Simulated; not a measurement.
## Cubic perovskite CsHgCl3: cohesive energy by level of theory

No measured value is used here.

```
level (code)     value (eV/atom)  cell (Å³/atom)
---------------  ---------------  --------------
LDA                2.82           27.80
PBE                2.25           31.44
PBEsol             2.48           29.24
r²SCAN                ?           30.20
HSE06              2.25           30.50
```

Q: Some entries are withheld; supply them.

A: 
- r²SCAN, value (eV/atom): 2.43

Density-functional levels without +SOC have no spin–orbit coupling, which shifts binding energies of heavy elements. LDA, PBE, PBEsol, r²SCAN, HSE06: the relaxation could not lower the start's symmetry, so the cell can be a saddle point above a distorted one. Each level is taken at its own relaxed cell. Cutoffs and k meshes differ between the levels. The program's density-functional and Hartree–Fock values are scalar-relativistic unless marked +SOC, with PAW data made under PBE.
